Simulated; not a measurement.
Worked calculations on one periodic cell of amorphous silicon oxide (Si40O20): Si40O20, 60 atoms, volume 1054.0 Å³, made by a melt-quench on the CHGNet potential and relaxed with DFT. All values below come from PBE, scalar-relativistic without spin-orbit coupling (plane waves to 420 eV, PAW). Sampling: a 2×2×2 Γ-centred mesh; Fermi-Dirac width 0.02 eV; no spin polarisation. The cell is small and was quenched far faster than a real film, so it is one sample of the glass.

Q: What are its mass density and number density?

A: Mass: 40 × 28.085 + 20 × 15.999 = 1443.4 u. With 1 u/Å³ = 1.66054 g/cm³ the density is 1443.4 × 1.66054 / 1054.0 = 2.27 g/cm³; the number density is 60 / 1054.0 = 0.0569 atoms/Å³.

Q: Count formal charges (Si +4, O -2). What does the count lead one to expect at the Fermi level, and what does the calculation give?

A: 40 × (+4) + 20 × (-2) = +120. 120 electrons are left on cation states, in cation-cation bonds, defect levels or the conduction band. The calculation finds a gap of 0.42 eV between the highest filled and lowest empty level on this mesh. The cell has 57 cation-cation bonds.

Bonds are counted up to Si-Si 2.60 Å, Si-O 2.04 Å, O-O 1.58 Å. Two cations that share two anions don't count as bonded, nor two that share one unless they lie closer than Si-Si 2.38 Å. Counted neighbours: Si: 5 with 3, 34 with 4, 1 with 5; O: 18 with 2, 2 with 3.

Q: Set the mean coordination against the 8 − N rule, and count mechanical constraints (r/2 for stretching, 2r − 3 for bending at each atom with r ≥ 2) against the 3 degrees of freedom.

A: The rule gives (40 × 4 + 20 × 2)/60 = 3.33; the cell has 198/60 = 3.30. Summing the constraints over the counted atoms gives 315.0/60 = 5.25 per atom, so by this count the network is rigid and over-constrained. The count takes every angle as intact, which overstates rigidity where angles are soft (at bridging oxygen, at over-coordinated atoms).

Four energies for an added electron at PBE on the zone centre alone (charged cells in a uniform background, spin-polarised): neutral at the neutral geometry -36791.190 eV; charged at the neutral geometry -36784.962 eV; charged and relaxed -36785.098 eV; neutral at the charged geometry -36791.029 eV.

Q: Find the two relaxation energies and their sum, the reorganisation energy.

A: On charging: -36784.962 − (-36785.098) = 0.14 eV. On discharging: -36791.029 − (-36791.190) = 0.16 eV. The sum is 0.30 eV. Each difference is between equal charges, so the background's constant drops out. The carrier's level spreads over 26 atoms' worth; the sum and the spread are to be read together: a spread-out carrier moves atoms little.

Four energies for a hole at PBE on the zone centre alone (charged cells in a uniform background, spin-polarised): neutral at the neutral geometry -36791.190 eV; charged at the neutral geometry -36796.526 eV; charged and relaxed -36796.763 eV; neutral at the charged geometry -36790.959 eV.

Q: Find the two relaxation energies and their sum, the reorganisation energy.

A: On charging: -36796.526 − (-36796.763) = 0.24 eV. On discharging: -36790.959 − (-36791.190) = 0.23 eV. The sum is 0.47 eV. Each difference is between equal charges, so the background's constant drops out. The carrier's level spreads over 8 atoms' worth; the sum and the spread are to be read together: a spread-out carrier moves atoms little.
